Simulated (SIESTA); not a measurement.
SIESTA run on PbS2 (P1, 6 atoms in the cell): self-consistent single point.

Level of theory: LDA PW92, numerical atomic orbitals DZP, PseudoDojo LDA standard norm-conserving potentials (rewritten from UPF to PSML) in SIESTA.

The change in words: atoms moved at random. Reference geometry:
```
PbS2
1.0
   -3.07497     3.07497     3.77660
    3.07497    -3.07497     3.77660
    3.07497     3.07497    -3.77660
Pb S
2 4
Direct
  0.75000   0.75000   0.00000
  0.25000   0.25000   0.00000
  0.11903   0.61903   0.73806
  0.88097   0.38097   0.26194
  0.61903   0.88097   0.50000
  0.38097   0.11903   0.50000
```

Reference input (self-consistent single point, DFT, LDA PW92, numerical atomic orbitals DZP, PseudoDojo LDA standard norm-conserving potentials (rewritten from UPF to PSML)): XC.functional = LDA; XC.authors = PW92; potentials = PseudoDojo LDA standard; PAO.BasisSize = DZP; PAO.EnergyShift = 0.01 Ry; MeshCutoff = 300 Ry; kgrid.MonkhorstPack = 4 4 4; OccupationFunction = FD; ElectronicTemperature = 580.23 K; MaxSCFIterations = 150; SCF.Mixer.Method = Pulay; SCF.Mixer.Weight = 0.1. This run's input differs from it in these lines:

```diff
@@ -18,8 +18,8 @@
 %block AtomicCoordinatesAndAtomicSpecies
-     0.000000000   -0.000000000    5.664900000  1
-     0.000000000    0.000000000    1.888300000  1
-     3.806991168    0.732026168   -0.000000000  2
-    -0.732026168    2.342938832    3.776600000  2
-     2.342938832    0.732026168    3.776600000  2
-     0.732026168    2.342938832   -0.000000000  2
+     0.015104228    0.002976566    5.663223190  1
+    -0.030952598    0.031075596    1.893405963  1
+     3.803544132    0.736137396    0.040843929  2
+    -0.710280015    2.307798132    3.833739958  2
+     2.325958875    0.711085656    3.779152982  2
+     0.746564602    2.360859728   -0.103969798  2
 %endblock AtomicCoordinatesAndAtomicSpecies
```

Log, with long lists cut:

```
        iscf     Eharris(eV)        E_KS(eV)     FreeEng(eV)     dDmax    Ef(eV) dHmax(eV)
   scf:    1    -5030.798342    -5025.681850    -5025.685514  0.602297 -3.529782  4.182173
   scf:    2    -5026.242650    -5025.971366    -5025.975152  0.016195 -3.550349  3.433845
   scf:    3    -5026.710859    -5026.457738    -5026.461841  0.064861 -3.657934  0.688088
   scf:    4    -5026.485591    -5026.492979    -5026.497079  0.027974 -3.777111  0.254672
   scf:    5    -5026.474691    -5026.497745    -5026.502296  0.015444 -3.749102  0.244876
   scf:    6    -5026.510666    -5026.507492    -5026.511782  0.008839 -3.773523  0.018251
   scf:    7    -5026.507521    -5026.507509    -5026.511805  0.000264 -3.773381  0.017122
   scf:    8    -5026.507543    -5026.507527    -5026.511831  0.000155 -3.773424  0.013893
   scf:    9    -5026.507535    -5026.507541    -5026.511867  0.000533 -3.772387  0.000406
   scf:   10    -5026.507541    -5026.507541    -5026.511867  0.000009 -3.772389  0.000263
SCF Convergence by DM+H criterion
max |DM_out - DM_in|         :     0.0000091176
max |H_out - H_in|      (eV) :     0.0002630236
SCF cycle converged after 10 iterations

Using DM_out to compute the final energy and forces

siesta: E_KS(eV) =            -5026.5075

siesta: E_KS - E_eggbox =     -5026.5075

siesta: Atomic forces (eV/Ang):
     1   -0.059940   -0.060461    0.043578
     2    0.104170   -0.014046   -0.049717
     3    0.258292    0.315086   -0.119221
     4   -0.294309   -0.245646   -0.108727
     5   -0.405768    0.413532   -0.026740
     6    0.398207   -0.409255    0.261038
   Tot    0.000652   -0.000790    0.000211
   Max    0.413532
   Res    0.246332    sqrt( Sum f_i^2 / 3N )
   Max    0.413532    constrained

   [... lines left out ...]
siesta: FreeEng =     -5026.511867
siesta: Cell volume =        142.837202 Ang**3
siesta:         -37.75485404        -34.52251447  kBar
   [... lines left out ...]
   4  5.824   1.574   0.146   1.024   1.342   1.070   0.178   0.147   0.166
   [... 5 lines left out ...]

mulliken: Qtot =       52.000

Mulliken Atomic Populations:
Atom #   charge [q] valence [e]  Species
     1    -0.354506   14.354506  Pb
     2    -0.353905   14.353905  Pb
     3     0.177576    5.822424  S
     4     0.176337    5.823663  S
     5     0.179507    5.820493  S
     6     0.174993    5.825007  S
 Total     0.000000
```

The run converged in 10 iterations. Against the reference run the free energy goes up by 3.4 meV/atom, the pressure hardly changes (-3.80 to -3.78 GPa) and the largest force goes from 0.547 to 0.628 eV/Å.

The starting cell comes from a database of computed structures (which also holds hypothetical and non-ambient phases and stackings), without a prior relaxation at this level. For this run, on top of that: atoms moved at random. Values carry the incompleteness of an atom-centred basis. The Mulliken charges (Pb negative, S positive) have the opposite sign to what electronegativity gives: they depend on how the overlapping orbitals are shared out between atoms and don't show a real charge transfer to Pb. With a pressure of about -4 GPa the cell is away from its equilibrium volume at this level. The run gives no clean gap (levels at the Fermi energy touch, overlap or are partly filled at this smearing), which alone does not show that the compound is a metal.
